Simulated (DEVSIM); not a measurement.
**GaP p-i-n diode**

Structure: GaP p-i-n diode, at 400 K.

```csv
layer (left to right),material,thickness (μm),Nd (cm⁻³),Na (cm⁻³),τn (s),τp (s)
1,GaP,0.160,-,6.8e17,1e-7,1e-7
2,GaP,5.60,3.2e13,-,1e-7,1e-7
3,GaP,0.670,1.1e18,-,1e-7,1e-7
```

Left contact: ohmic. Right contact: ohmic. Voltage is applied to the left contact. Recombination: SRH at mid-gap, radiative, Auger. Mobility is constant in doping.

This is a model device: material constants are rounded textbook-type values typed into the input, and sizes, dopings and lifetimes were drawn at random. Values at 300 K; Nc and Nv go as T^1.5, mobilities as T to minus their exponent, the gap by Varshni's rule with the affinity fixed.

```csv
parameter,GaP
gap (eV),2.26
affinity (eV),3.8
permittivity,11.1
Nc (cm⁻³),1.8e19
Nv (cm⁻³),1.9e19
μn (cm²/Vs),250
μp (cm²/Vs),150
T exponent of μn,1.6
T exponent of μp,1.98
B (cm³/s),1e-13
Cn (cm⁶/s),1e-30
Cp (cm⁶/s),1e-30
Varshni α (eV/K),0.00058
Varshni β (K),372
```

Simulated with DEVSIM: 1D drift-diffusion, Boltzmann statistics, complete ionisation; no tunnelling, impact ionisation, image-force lowering or self-heating.

```yaml
potential_step_across_the_device_at_zero_bias: 1.977 V
Dark forward voltage at 1 A/cm²: 1.557 V
Dark forward voltage at 100 A/cm²: 1.795 V
```

Dark forward current:

```tsv
V (V)	J (A/cm²)
0.25	3.7e-10
0.70	3.9e-7
0.75	8.6e-7
0.85	4.3e-6
0.90	9.6e-6
1.00	5.2e-5
1.05	0.00013
1.15	0.00086
1.20	0.0023
1.30	0.015
1.35	0.034
1.45	0.17
1.50	0.38
1.60	2.2
1.65	5.9
1.75	44
1.80	110
1.90	520
1.95	970
2.05	2500
```

Dark reverse current:

| V (V) | J (A/cm²) |
|---|---|
| -0.20 | -1.8e-11 |
| -0.50 | -3.4e-11 |
| -1.00 | -5.3e-11 |
| -1.50 | -6.6e-11 |
| -2.00 | -7.5e-11 |
| -3.00 | -8.8e-11 |
| -4.00 | -9.6e-11 |
| -5.00 | -1.0e-10 |
| -6.50 | -1.1e-10 |
| -8.00 | -1.1e-10 |
| -10.00 | -1.2e-10 |
